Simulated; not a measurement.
## Effect of uniaxial stress, 2 GPa compression along z on Ni

The reference is Ni in the fcc (Cu type) structure (space group Fm-3m, No. 225; a = 3.521 Å; ferromagnetic; relaxed with 0.1 eV smearing). Axes: x, y, z lie along the cube axes.

Now apply this change: uniaxial stress, 2 GPa compression along z; all other stress components relax to zero.

All numbers come from PBE (PAW, without spin-orbit coupling). Settings: 32×32×32 k-points, 0.1 eV Fermi–Dirac smearing.

- Volume per atom = 10.87 Å³ (base 10.91 Å³)
- Shortest interatomic distance = 2.480 Å (base 2.489 Å)
- Energy relative to the base (free energy F) = +0.9 meV/atom
- Band gap = zero (base zero)
- Magnetic state = ferromagnetic (base ferromagnetic)
- Largest site moment = 0.66 μB (base 0.67 μB)
- Strain response (xx, yy, zz) = (+0.48, +0.48, −1.28) %
- Secant Young's modulus along z = 160 GPa
- Mean lateral Poisson ratio = 0.38

The magnetic state is the one reached from the starting moments; the real material's order can differ, and small cells can't hold many antiferromagnetic ones. Beyond what the load breaks, stability against distortions was not tested.
